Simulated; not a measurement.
# Tetragonal perovskite PbTiO₃: bulk modulus by level of theory

No measured value is used here.

```
level (code)         value (GPa)  cell (Å³/atom)
-------------------  -----------  --------------
LDA                88.8           12.05
PBE+SOC               ?           14.14
r²SCAN             41.7           13.24
r²SCAN+SOC         43.5           13.29
```

Task: Complete the blanks.

Result: 
- PBE+SOC, value (GPa): 44.1

Density-functional levels without +SOC have no spin–orbit coupling. PBE+SOC's large cell comes from PBE's well-known overstretching of this ferroelectric phase along c (4.80 Å, against 4.06 Å with LDA). Cell shape and atoms were relaxed at each volume of the fits. Each level is taken at its own relaxed cell. Cutoffs differ between the levels. The program's density-functional and Hartree–Fock values are scalar-relativistic unless marked +SOC, with PAW data made under PBE.
